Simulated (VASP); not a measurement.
## Ta: stress against strain

Ta (bcc, Im-3m, 18.288 Å³/atom at rest, cube axes along x, y and z) under a strain ε along a cube axis (axis z), the other axes held. PBE in VASP (plane waves, PAW), 480 eV, 18×18×18 Γ-centred mesh, Methfessel-Paxton smearing 0.10 eV; the cell holds one atom, so no ions are relaxed. Stress is positive for a compressed cell.

Here s stands for strain and y for stress zz.

```csv
strain (%),stress zz (GPa)
-3.00,?
-1.50,4.05
-1.00,2.71
-0.50,1.34
0.00,-0.03
0.50,-1.37
1.00,-2.67
1.50,-3.91
```

The 7 complete rows are fitted with a straight line, y against s. Means: s 0, y 0.017. About the means, the sum of products is -18.675 and the sum of squares of s is 7.0000; the slope is their ratio. Least squares gives y = 0.017 - 2.6679·s. Residuals (row less fit): 0.031, 0.025, -0.011, -0.047, -0.053, -0.019, 0.075; standard error 0.050 (degrees of freedom: 5). The slope gives the elastic constant C11 = 267 ± 1.9 GPa.

Predict the withheld y at s = -3.00 from the fit, and compare with the calculation.

y = 0.017 - 2.6679 × (-3.0) = 8.021 GPa. The calculation gives 8.31 GPa, 0.289 GPa above the prediction (2.4 % of the range of y, the withheld value included). The row lies outside the fitted rows, so this is an extrapolation. From the scatter of the fitted rows alone, a prediction at this place has a standard error of 0.079 GPa, so the miss is 3.7 times that.

One order more, fitted to all 13 runs of the series, follows each within 0.07, so the miss is the next term of a smooth law. In a metal these values are sensitive to mesh and smearing; energies are taken to zero smearing, stresses follow the free energy. Rows are the converged runs of the series near zero and its far end; series whose fitted rows scatter by over a few per cent of the range, as at a crossing or softening among them, aren't shown in this form. Most that stay on the fit to the last digits aren't either.
